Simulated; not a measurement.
Results of PBE0 (plane waves, PAW) for MgO2H2 (P-3m1, No. 164).

Run with plane-wave cutoff 460 eV, 9×9×6 k mesh (along the axes of the cell as run), Fermi–Dirac smearing 0.01 eV, scalar-relativistic PAW data made under PBE.

Computed at the level's own relaxed cell.

```yaml
crystal:
  lattice:
    - [1.57478, -2.72759, 0.00000]
    - [1.57478, 2.72759, 0.00000]
    - [0.00000, 0.00000, 4.77397]
  atoms:
    - { symbol: Mg, position: [0.00000, 0.00000, 0.00000] }
    - { symbol: H, position: [0.33333, 0.66667, 0.41719] }
    - { symbol: H, position: [0.66667, 0.33333, 0.58281] }
    - { symbol: O, position: [0.33333, 0.66667, 0.21686] }
    - { symbol: O, position: [0.66667, 0.33333, 0.78314] }
```

Q: List the 11 lowest band energies at Γ above −25 eV (eV, relative to the valence band maximum), grouping those that round alike.

A: At Γ: -19.72, -18.50, -7.15, -3.37, -0.74 (×2), 0.00 (×2), 6.92, 11.14, 15.48.
